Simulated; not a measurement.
Defect migration in SnPd3 (Pm-3m): Sn vacancy, neutral cell. Method: PBE, PAW (plane waves to 420 eV).

Cell of 32 host sites held at the relaxed PBE lattice; a 2×2×2 k-point mesh shifted by half a step; Fermi-Dirac width 0.10 eV, spin-restricted; finite-size errors left in. No zero-point or tunnelling terms. Forms of the defect that were not tried may lie lower.

Barriers: single points on a 4×4×4 k-point mesh shifted by half a step at the bands' geometries (they differ from the bands' own by up to 0.17 eV, and are uncertain by about as much).

Relaxed starting cell (atoms counted from 1):

```xyz
31
Lattice="8.0793 0.0000 0.0000 0.0000 8.0793 0.0000 0.0000 0.0000 8.0793" Properties=species:S:1:pos:R:3 pbc="T T T"
Sn    -0.0015    -0.0052     4.0488
Sn    -0.0007     4.0352     0.0106
Sn    -0.0019     4.0340     4.0502
Sn     4.0379    -0.0049     0.0103
Sn     4.0373    -0.0064     4.0500
Sn     4.0370     4.0343     0.0123
Sn     4.0388     4.0345     4.0497
Pd    -0.0025     2.0123     2.0388
Pd    -0.0021     1.9940     6.0622
Pd    -0.0018     6.0560     2.0323
Pd    -0.0016     6.0755     6.0688
Pd     4.0375     2.0096     2.0146
Pd     4.0382     2.0289     6.0869
Pd     4.0383     6.0588     2.0211
Pd     4.0387     6.0397     6.0802
Pd     2.0070    -0.0061     2.0264
Pd     2.0252    -0.0061     6.0732
Pd     2.0223     4.0341     2.0274
Pd     2.0044     4.0340     6.0730
Pd     6.0696    -0.0054     2.0084
Pd     6.0518    -0.0050     6.0908
Pd     6.0538     4.0343     2.0448
Pd     6.0728     4.0339     6.0559
Pd     1.9945     2.0027     0.0109
Pd     2.0333     2.0169     4.0503
Pd     2.0020     6.0653     0.0108
Pd     2.0263     6.0502     4.0503
Pd     6.0799     2.0216     0.0113
Pd     6.0413     1.9987     4.0504
Pd     6.0731     6.0472     0.0104
Pd     6.0489     6.0692     4.0504
```

End state 1 differs by these moves (Å; atoms that move under 0.08 Å are left out):

```csv
atom,element,Δx,Δy,Δz
10,Pd,0.00,1.97,-1.97
18,Pd,-0.09,0.01,0.01
22,Pd,0.09,0.01,-0.01
27,Pd,-0.10,0.00,-0.01
31,Pd,0.10,-0.02,-0.02
```

Predict the forward and backward barriers to end state 1 from PBE, PAW.

forward 0.76 eV, backward 0.75 eV; at the saddle point atom 10 has neighbours 4 Pd at 2.70, Pd at 2.91, Pd at 2.92; 2 Sn at 3.23 Å. The saddle point's order was not checked, and it lies on a symmetry element of the cell, where a band can be held.
